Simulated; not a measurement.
GaP (I-4m2), r2SCAN with spin-orbit coupling, rigid bands: Condition of this run: biaxial stress in (001) of 4.2 GPa (compression positive) (the target of the relaxation). band gap 1.49 eV, N_c = 2.46e19 cm⁻³ and N_v = 9.72e18 cm⁻³ at 300 K, conductivity masses along x (a = (0.00, 2.65, 2.78) Å; b = (2.65, 0.00, 2.78) Å; c = (2.65, 2.65, 0.00) Å) of 0.395 mₑ (electrons) and 0.331 mₑ (holes). Take k_BT = 0.02585 eV.

### Question
A film of it is 2 nm thick, with its normal along the direction named. Estimate the confinement energies in an infinite well.

### Answer
ħ²π²/(2m t²) = 0.376 eV·nm²/(m/mₑ × t²) gives 238 meV for electrons and 284 meV for holes, so the gap would widen to about 2.01 eV. Finite barriers and nonparabolic bands lower this, and with several valleys or bands the heaviest mass along the normal sets the lowest level, not this average.

### Question
Find the intrinsic carrier density and the intrinsic Fermi level.

### Answer
n_i = √(N_c N_v) exp(−E_g/2k_BT) = 1.55e19 × exp(−28.82) = 4.7e6 cm⁻³. The level lies (k_BT/2) ln(N_v/N_c) = -12 meV from mid-gap (positive towards the conduction band). Each 0.1 eV added to the gap lowers n_i by a factor of 6.9.

### Question
What thermal injection velocity √(2k_BT/πm) limits a ballistic channel along the direction named?

### Answer
8.56e6 cm/s for electrons and 9.35e6 cm/s for holes, a ratio of √(m_h/m_e) = 0.915, for dilute carriers.

Rigid, parabolic bands with the computed gap; masses take one relaxation time for all states. Geometry: cell and atoms relaxed with PBEsol.
